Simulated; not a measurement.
Starting structure for O on the 1x1 (0001) surface of hcp Co, ferromagnetic, one in a 2x2 cell, started at the site 'bridge Co-Co (span 2.5 Å)'.

```yaml
crystal:
  lattice:
    - [4.98583, 0.00000, 0.00000]
    - [-2.49292, 4.31786, 0.00000]
    - [0.00000, 0.00000, 25.50000]
  atoms:
    - { symbol: Co, position: [0.33333, 0.16667, 0.38286] }
    - { symbol: Co, position: [0.33333, 0.66667, 0.38286] }
    - { symbol: Co, position: [0.83333, 0.16667, 0.38286] }
    - { symbol: Co, position: [0.83333, 0.66667, 0.38286] }
    - { symbol: Co, position: [0.16667, 0.33333, 0.45946] }
    - { symbol: Co, position: [0.16667, 0.83333, 0.45946] }
    - { symbol: Co, position: [0.66667, 0.33333, 0.45946] }
    - { symbol: Co, position: [0.66667, 0.83333, 0.45946] }
    - { symbol: Co, position: [0.33333, 0.16667, 0.54054] }
    - { symbol: Co, position: [0.33333, 0.66667, 0.54054] }
    - { symbol: Co, position: [0.83333, 0.16667, 0.54054] }
    - { symbol: Co, position: [0.83333, 0.66667, 0.54054] }
    - { symbol: Co, position: [0.16667, 0.33333, 0.61714] }
    - { symbol: Co, position: [0.16667, 0.83333, 0.61714] }
    - { symbol: Co, position: [0.66667, 0.33333, 0.61714] }
    - { symbol: Co, position: [0.66667, 0.83333, 0.61714] }
    - { symbol: O, position: [0.16667, 0.08333, 0.67675] }
```

The numbers are results of PBE (plane waves to 420 eV, PAW), not measurements.

Model: 17-atom slab, 6.0 Å thick at the start under the adsorbate (thin: gaps and levels are the slab's own), 7x7x1 mesh, Fermi-Dirac 0.1 eV, dipole correction, 8 atoms held, the rest relaxed; held to the start's symmetry, so lower structures may exist; spin-polarised, no spin-orbit, no U, no dispersion correction. Held atoms (counted from 1): 1, 2, 3, 4, 5, 6, 7, 8.

Which atoms move most when this structure relaxes, how far, and what energy is gained?

the energy falls by 0.92 eV. At the end it is bonded to 3 Co. In PBE it is, or lies within 0.03 eV of, the lowest of the starts that converged. Moves over a fifth of the largest (Å, atoms counted from 1):

```csv
atom,Δx,Δy,Δz
O17,0.62,0.36,-0.37
```

Path of the relaxation:

```
step  E − E_final (eV)  largest force component (eV/Å)
----  ----------------  ------------------------------
1                0.918                           3.075
2                0.627                           2.050
3                0.428                           0.525
4                0.314                           0.625
6                0.045                           0.746
7                0.003                           0.139
8                0.000                           0.021
9                0.000                           0.021
```
